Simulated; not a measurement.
Data:

```xyz
4
Lattice="2.0423 1.1792 7.2345 -2.0423 1.1792 7.2345 0.0000 -2.3583 7.2345" Properties=species:S:1:pos:R:3 pbc="T T T"
Tl     0.0000     0.0000    10.8518
Bi     0.0000     0.0000     0.0000
S      0.0000     0.0000     5.6706
S      0.0000     0.0000    16.0330
```

A single point on TlBiS2, its geometry relaxed with PBEsol.

The values are results of PBEsol, PAW, 420 eV (spin-orbit coupling included), not measurements. k-mesh 9×9×9 (Γ-centred); smearing 0.05 eV (Fermi–Dirac).

Task: Predict the band gap and pressure.

Result: 
- Band gap = 0.12 eV
- Pressure = -0.09 GPa

Single points use the geometry relaxed with PBEsol. Whether these cells are dynamically stable was not tested. The cell is TlBiS2 (space group R-3m, No. 166). The zero or small gap of TlBiS2 can change with the level of theory.
